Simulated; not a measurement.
The reference is TiO2 in the anatase structure (space group I4_1/amd, No. 141; a = 3.770 Å, c = 9.552 Å).

Perturbation: cell and atoms relaxed at a pressure of 30 GPa.

Levels (PAW): PBEsol (420 eV, no spin-orbit coupling); r2SCAN (500 eV, no SOC); HSE06 (420 eV, no spin-orbit coupling).

One geometry, relaxed with PBEsol, under each level:

| level | band gap | lowest conduction level above the VBM at special points | pressure |
|---|---|---|---|
| PBEsol | 1.73 eV | Γ 1.73 eV; M 2.36 eV; S₀ 2.77 eV; S 2.77 eV | 30.00 GPa |
| r2SCAN | 2.20 eV | Γ 2.20 eV; M 2.81 eV; S₀ 3.20 eV; S 3.20 eV | 33.46 GPa |
| HSE06 | 3.30 eV | Γ 3.30 eV; M 3.99 eV; S₀ 4.39 eV | – |

Single points use the geometry relaxed with PBEsol. Their cutoffs differ, which shifts pressures a little. HSE06 was sampled on its mesh, a few special points and the semilocal edge points, so its gap is an upper bound. Load acts through the strain it causes; cell and atoms are relaxed under it. No phonon test of stability was made. Competing high-pressure phases were not computed. The final runs are not spin-polarised.
